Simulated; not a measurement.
**silicon: the defect Zn interstitial**

The numbers are results of PBE, PAW (plane waves to 420 eV), not measurements. Cell: 64 sites, 2×2×2; final energies on a 2×2×2 shifted mesh. Site at the start: void with 4Si nearest. Charged cells carry a point-charge image correction with potential alignment at far atoms. Dielectric constants: PBE linear response of the host. Host gap at this level: 0.61 eV. These values are not converged in cell size to better than tenths of an eV. PBE underestimates the host's gap, which shifts levels and can delocalise carriers. Spin–orbit coupling is left out. Each state is the lowest found from its start.

Formation energies E_f are given with the Fermi level at the valence-band maximum. Chemical conditions: host crystal and elements as references (Δμ(Zn) = 0.00 eV; Zn taken from its element, since no compound that bounds it was computed at this level; only phases computed here count, gases as isolated molecules at 0 K). Reference phases: Zn: hcp Zn.

The name describes the start; the neighbours show where the added atom ended.

| charge | moment (μB) | point group | largest move off a lattice site (Å) | neighbours of the added atom at the end (Å) | image correction with alignment (eV) | E_f, host crystal and elements as references (eV) |
|---|---|---|---|---|---|---|
| +2† | not spin-polarised | – | 0.11 | Si 2.48, Si 2.48, Si 2.48, Si 2.48 | 0.84 | – |
| +1† | 1.0 | – | 0.10 | Si 2.47, Si 2.47, Si 2.47, Si 2.47 | 0.30 | – |
| 0 | not spin-polarised | Td | 0.10 | Si 2.47, Si 2.47, Si 2.47, Si 2.47 | 0.00 | 2.18 |

† Not settled in this cell, so no level is given: charge +2: a level filled in part, carriers not clearly localised, level within 0.1 eV of a band edge or past it; charge +1: a level filled in part, carriers not clearly localised.

Point groups are those of the whole cell at tolerances of 0.03 and 0.1 Å ("near" where only the looser one holds); none is given for unsettled states.
